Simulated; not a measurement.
Start from AlP in the zinc blende structure (space group F-43m, No. 216).

```
AlP
1.0
    0.00000     2.75388     2.75388
    2.75388     0.00000     2.75388
    2.75388     2.75388     0.00000
P Al
1 1
Direct
  0.25000   0.25000   0.25000
  0.00000   0.00000   0.00000
```

Cartesian axes are those of the cell as printed.

Calculations: Kohn–Sham DFT with the PBE functional, run with PAW and 420 eV plane waves, without spin-orbit coupling.

Free-standing slabs (2 atom(s) a layer) normal to [110] with 15 Å of vacuum; in-plane cell held at bulk.

One change was made to it. Results:

```csv
quantity,base,after
band gap,1.63 eV,0.44 eV
gap character,–,"indirect, Z → X"
```

Problem. Which of these changes matches the shifts?
A) 6 layers
B) 3 layers
C) 1 layer

Solution. B, 3 layers. For comparison, the gap character in the other runs: 6 layers gives indirect, Γ → X; 1 layer gives direct at U.

Whether these cells are dynamically stable was not tested. k-point labels follow each cell's own Brillouin zone.
